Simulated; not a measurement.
```
CELL_PARAMETERS angstrom
     -0.04420    -4.44300    -4.44370
     -0.04420    -4.44300     4.44370
     -8.84977    -0.08852     0.00000
ATOMIC_POSITIONS crystal
  Cd 0.99666 0.50060 0.74279
  Cd 0.49940 0.00334 0.25721
  Cd 0.50335 0.49665 0.00000
  Cd 0.99930 0.00070 0.50000
  Ga 0.74919 0.50765 0.37939
  Ga 0.25057 0.99194 0.87006
  In 0.00817 0.25124 0.12868
  Ga 0.49245 0.74908 0.62049
  Ga 0.00806 0.74943 0.12994
  Ga 0.49235 0.25081 0.62061
  Ga 0.25092 0.50755 0.37951
  In 0.74876 0.99183 0.87132
  O  0.78055 0.51529 0.14864
  O  0.28173 0.99851 0.63992
  O  0.28418 0.50098 0.60487
  O  0.78848 0.98372 0.11843
  O  0.48471 0.21945 0.85136
  O  0.00149 0.71827 0.36008
  O  0.01628 0.21152 0.88157
  O  0.49902 0.71582 0.39513
  O  0.22855 0.51634 0.15228
  O  0.69945 0.99967 0.62563
  O  0.70824 0.50155 0.60777
  O  0.23011 0.98440 0.10271
  O  0.48366 0.77145 0.84772
  O  0.00033 0.30055 0.37437
  O  0.01560 0.76989 0.89729
  O  0.49845 0.29176 0.39223
```

Methods: PBE (plane waves to 420 eV, PAW); PBE with spin-orbit coupling (plane waves to 420 eV, PAW). Geometries and values that name no level are of the first. Values not marked SOC have no spin–orbit coupling; PBE gaps are too small against experiment. Its k-point mesh 4×4×3, Fermi–Dirac width 0.01 eV.

**Question.** Give the composition and order of this alloy cell, and its volume, bond lengths and gap.

**Answer.** A 28-atom cell of Cd(In,Ga)2O4 started in the spinel structure, site fractions In 0.250, Ga 0.750, short-range order -0.11 in the first shell of the mixed sites (0 is random, a negative value favours unlike neighbours), space group C2 at the end.
* **volume per atom**: 12.48 Å³
* **Ga–O bonds**: 2.045 Å on average, from 2.008 to 2.080 (36)
* **Cd–O bonds**: 2.183 Å on average, from 2.166 to 2.202 (16)
* **In–O bonds**: 2.193 Å on average, from 2.179 to 2.205 (12)
* **PBE gap over the mesh and a search of the zone**: 1.31 eV (1.32 eV on the mesh alone)
* **PBE+SOC gap over the mesh and listed points off it**: 1.32 eV (no search of the zone, so compare it with the PBE gap on the mesh: spin–orbit coupling hardly changes the gap)
